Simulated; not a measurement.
A structure of TaSe2 on TaSe2 (TaSe2 trigonal-prismatic (1H); facing atoms over hollows or bridges) off equilibrium:

```yaml
crystal:
  lattice:
    - [3.43743, 0.00000, 0.00000]
    - [-1.71871, 2.97690, 0.00000]
    - [0.00000, 0.00000, 27.82000]
  atoms:
    - { symbol: Se, position: [0.66667, 0.33333, 0.32351] }
    - { symbol: Ta, position: [0.33333, 0.66667, 0.38390] }
    - { symbol: Se, position: [0.66667, 0.33333, 0.44428] }
    - { symbol: Se, position: [0.00000, 0.00000, 0.55572] }
    - { symbol: Ta, position: [0.66667, 0.33333, 0.61610] }
    - { symbol: Se, position: [0.00000, 0.00000, 0.67649] }
```

Method: PBE+D3(BJ) (plane waves to 420 eV, PAW). No spin–orbit coupling; the runs are not spin-polarised. Its k-point mesh 15×15×1, Fermi–Dirac width 0.05 eV. A dipole correction is on.

**Question.** What forces act on the atoms (eV/Å, in the order given)?

**Answer.** 
| atom | Fx | Fy | Fz |
|---|---|---|---|
| Se1 | 0.000 | 0.000 | -0.044 |
| Ta2 | 0.000 | 0.000 | 0.133 |
| Se3 | 0.000 | 0.000 | -0.003 |
| Se4 | 0.000 | 0.000 | 0.000 |
| Ta5 | 0.000 | 0.000 | -0.101 |
| Se6 | 0.000 | 0.000 | 0.016 |
